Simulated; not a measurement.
Fluorite HgF2 was calculated with Hartree–Fock (plane waves, PAW).

Settings: plane-wave cutoff 460 eV, 8×8×8 k mesh, Fermi–Dirac smearing 0.01 eV, scalar-relativistic PAW data made under PBE.

Cell (measured lattice):

```
CELL_PARAMETERS angstrom
      0.00000     2.77000     2.77000
      2.77000     0.00000     2.77000
      2.77000     2.77000     0.00000
ATOMIC_POSITIONS crystal
  Hg 0.00000 0.00000 0.00000
  F  0.25000 0.25000 0.25000
  F  0.75000 0.75000 0.75000
```

Give the computed band gap.


- band gap = 12.76 eV (on the SCF k mesh)

Note: cell and atoms aren't relaxed at this level (pressure 4.0 GPa).

Spin–orbit coupling is not included.

Static lattice: no zero-point or thermal effects.

The program is a quantum-chemistry and plane-wave code.
